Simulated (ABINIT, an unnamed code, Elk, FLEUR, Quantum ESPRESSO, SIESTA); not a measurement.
Code comparison for MgSe (Fm-3m, 2 atoms in the cell)

Self-consistent single point.

```
CELL_PARAMETERS angstrom
      0.00000     2.73000     2.73000
      2.73000     0.00000     2.73000
      2.73000     2.73000     0.00000
ATOMIC_POSITIONS crystal
  Mg 0.00000 0.00000 0.00000
  Se 0.50000 0.50000 0.50000
```

Shared settings, as the unnamed code writes them: kpoints.mp_grid.grid = 8 8 8; magnetization.spin_orbit = true; scf.occupations.method = fermi_dirac; scf.occupations.width = 0.01 eV. Potentials and cutoffs stand in the table.

```csv
code,model,pressure (GPa),gap on the mesh (eV),cutoff
ABINIT,"PBE, spin-orbit coupling, norm-conserving pseudopotentials (PseudoDojo nc-fr-04 PBE standard)",1.79,1.668,1170 eV
SIESTA,"GGA PBE with spin-orbit coupling, numerical atomic orbitals DZP, PseudoDojo PBE fully relativistic norm-conserving potentials (rewritten from UPF to PSML)",–,1.892,grid 350 Ry
FLEUR,"PBE, all-electron FLAPW (FLEUR), scalar-relativistic valence with spin-orbit coupling in second variation",–,1.860,Kmax 4.3 1/bohr
unnamed code,"PBE with spin-orbit coupling, default PAW files",1.70,1.678,420 eV
Elk,"PBE, spin-orbit coupling in second variation, all-electron FP-LAPW, Elk's shipped species files, APW+lo basis with extra local orbitals",–,1.482,rgkmax 8
Quantum ESPRESSO,"PBE, spin-orbit coupling, PseudoDojo fully relativistic norm-conserving (PBE) pseudopotentials",1.77,1.668,90 Ry
```

A dash marks a value that a program does not give, or that is left out as unsure.

Gaps are read on the mesh.

The spread over the programs that give each value: pressure within 0.09 GPa; gap on the mesh within 0.410 eV.

SIESTA uses small atom-centred bases, whose incompleteness enters pressures, forces and empty levels differently from a plane-wave cutoff. FLEUR and Elk treat all electrons, but the usual bases taken here (sphere radii, linearisation, local orbitals, empty states) were not tested for convergence, so the values are no reference for the others. In the gap, SIESTA (by 0.224), FLEUR (by 0.192) and Elk (by 0.186) lie more than 0.12 eV from the median of the plane-wave programs.

The starting cell has typed, rounded lattice constants, without a prior relaxation at this level.

Keys are those of the unnamed code.
